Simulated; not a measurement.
**A computed series for CsPbF3: response to strain**

The reference is CsPbF3 in the cubic perovskite structure (space group Pm-3m, No. 221; a = 4.814 Å). Axes: x, y, z lie along the cube axes.

Strains are applied to the cell and any free atomic positions relax; under biaxial strain the out-of-plane vector relaxes too.

Levels (PAW): PBEsol (420 eV, scalar-relativistic without spin-orbit coupling); HSE06 (420 eV, scalar-relativistic without spin-orbit coupling).

Band gaps by level, all at the geometries relaxed with PBEsol:

| case | PBEsol | HSE06 |
|---|---|---|
| base | 2.62 eV | 3.75 eV |
| biaxial strain +0.20 %, plane normal [001], relaxed out of plane | 2.63 eV | 3.77 eV |
| biaxial strain +0.86 %, plane normal [001], relaxed out of plane | 2.66 eV | 3.80 eV |
| uniaxial strain ε_xx = +2.18 % | 2.64 eV | 3.79 eV |
| tensor shear ε_yz = +1.91 % | 2.50 eV | 3.63 eV |

Single points use the geometry relaxed with PBEsol. HSE06 was sampled on its mesh, a few special points and the semilocal edge points, so its gap is an upper bound. With Pb present, leaving out spin-orbit coupling can change the band edges. Stability against distortions was not tested. Many cubic perovskites are stable only at high temperature; tilts and polar distortions were not tested.
